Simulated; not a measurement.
Start from AlP in the zinc blende structure (space group F-43m, No. 216; a = 5.508 Å). Axes: x, y, z lie along the cube axes.

(Cell as relaxed with PBE.)

Levels (PAW): PBE (420 eV, no spin-orbit coupling); r2SCAN (500 eV, scalar-relativistic without spin-orbit coupling).

Each level relaxes its own structure.

```json
[
 {"base": "volume per atom", "PBE": "20.88 Å³", "r2SCAN": "20.56 Å³"},
 {"base": "lattice parameter a", "PBE": "5.508 Å", "r2SCAN": "5.479 Å"},
 {"base": "band gap", "PBE": "1.63 eV", "r2SCAN": "1.93 eV"}
]
```

Modification: a free-standing slab of 4 layers (8 atoms, 2 a layer) is cut normal to [110], with 15 Å of vacuum and the in-plane cell held at bulk.

```tsv
quantity	PBE	r2SCAN
shift of the gap caused by the change	-0.19 eV	___
valence-band top at Γ (three highest levels, from the VBM)	0.00, -0.27, -0.39 eV	___
smallest direct gap	1.81 eV	___
band gap	1.44 eV	___
```

**Question.** Predict the r2SCAN column.

**Answer.** 
- shift of the gap caused by the change, r2SCAN: -0.14 eV
- valence-band top at Γ (three highest levels, from the VBM), r2SCAN: 0.00, -0.23, -0.40 eV
- smallest direct gap, r2SCAN: 2.12 eV
- band gap, r2SCAN: 1.78 eV

PBE's shift of the gap caused by the change lies 0.05 eV below r2SCAN's; PBE's smallest direct gap lies 0.31 eV below r2SCAN's; PBE's band gap lies 0.34 eV below r2SCAN's. Neither level is exact; r2SCAN is the comparison here, not a measurement.

Whether these cells are dynamically stable was not tested.
